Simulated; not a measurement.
AlP (F-43m) under hydrostatic pressure: electron conductivity mass by r2SCAN with spin-orbit coupling, rigid bands (plane waves, PAW). The unloaded cell, whose axes the loads refer to:

AlP is taken in the cubic space group F-43m (No. 216), the zinc blende structure, Pearson symbol cF8. Conventional cell: a = b = c = 5.478 Å, α = β = γ = 90.00°. Al on 4a sees 4 P at 2.372 Å (tetrahedral). P on 4c is coordinated by 4 Al at 2.372 Å (tetrahedral). (Neighbours: up to the widest gap in distance over summed covalent radii, below 1.35, at either atom; cation-cation and far metal-metal contacts left out.)
(The calculation used a cell of 2 atoms; values per cell refer to that cell.)

| hydrostatic pressure (GPa) | volume per atom (Å³) | electron conductivity mass (mₑ) |
|---|---|---|
| -2 | 21.03 | 0.343 |
| 0 | 20.55 | 0.338 |
| 2 | 20.12 | 0.334 |
| 5 | 19.55 | ? |
| 10 | 18.75 | 0.319 |

**Question.** Fit a straight line to ln(electron conductivity mass) against the load over the rows given, and predict the row at 5 GPa.

**Answer.** The means are x̄ = 2.500 GPa and ȳ = -1.0985; Σ(x − x̄)(y − ȳ) = -0.4940 and Σ(x − x̄)² = 83.00, so the slope is -0.595 % per GPa, and the rows given lie within 0.17 % of the line. At 5 GPa the line gives 0.328 mₑ; the calculation gives 0.328 mₑ, 0.14 % from it.

Masses are for dilute carriers at 300 K, harmonic means over directions unless an axis is named. Stresses and pressures are the targets of the relaxation. The structure type is held at every load. Geometry: cell and atoms relaxed with r2SCAN.
